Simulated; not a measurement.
Pair distribution function (C-Si) of SiC (zinc blende; 3C polytype), cell Si32C32, with the crystal as the starting point, held near 4 GPa [in the run: it stayed crystalline; mean temperature 307 K (target 300 K); density 3.21 g/cm³; Γ point only, which a denser mesh shifts by -0.3 GPa in pressure and 0.03 eV/Å in forces], from MD at 307 K. The numbers are results of PBE (plane waves, PAW), not measurements. Volume per atom 10.37 Å³, mean pressure 4.1 GPa.

```tsv
r (Å)	g(r)
1.14	0.00
1.18	0.00
1.22	0.00
1.26	0.00
1.30	0.00
1.34	0.00
1.38	0.00
1.42	0.00
1.46	0.00
1.50	0.00
1.54	0.00
1.58	0.00
1.62	0.00
1.66	0.00
1.70	0.00
1.74	0.01
1.78	0.47
1.82	4.96
1.86	14.5
1.90	16.4
1.94	7.97
1.98	1.76
2.02	0.21
2.06	0.01
2.10	0.00
2.14	0.00
2.18	0.00
2.22	0.00
2.26	0.00
2.30	0.00
2.34	0.00
2.38	0.00
2.42	0.00
2.46	0.00
2.50	0.00
2.54	0.00
2.58	0.00
2.62	0.00
2.66	0.00
2.70	0.00
2.74	0.00
2.78	0.00
2.82	0.00
2.86	0.00
2.90	0.00
2.94	0.00
2.98	0.00
3.02	0.00
3.06	0.00
3.10	0.00
3.14	0.00
3.18	0.00
3.22	0.00
3.26	0.00
3.30	0.00
3.34	0.00
3.38	0.01
3.42	0.08
3.46	0.49
3.50	1.85
3.54	4.74
3.58	8.13
3.62	9.49
3.66	7.46
3.70	3.91
3.74	1.35
3.78	0.31
3.82	0.04
3.86	0.01
3.90	0.00
3.94	0.00
3.98	0.00
4.02	0.00
4.06	0.00
4.10	0.00
4.14	0.00
4.18	0.00
4.22	0.00
4.26	0.00
4.30	0.00
4.34	0.00
```

Question: From these data, give where the first shell ends and the number of neighbours in it.

Answer: g is nil from 2.1 to 3.3 Å, so any cut there serves; 4.0 Si round each C and 4.0 C round each Si in the shell, from n = 4πρ∫r²g(r)dr, where ρ is the number density of the neighbour species alone, half that of all atoms here.
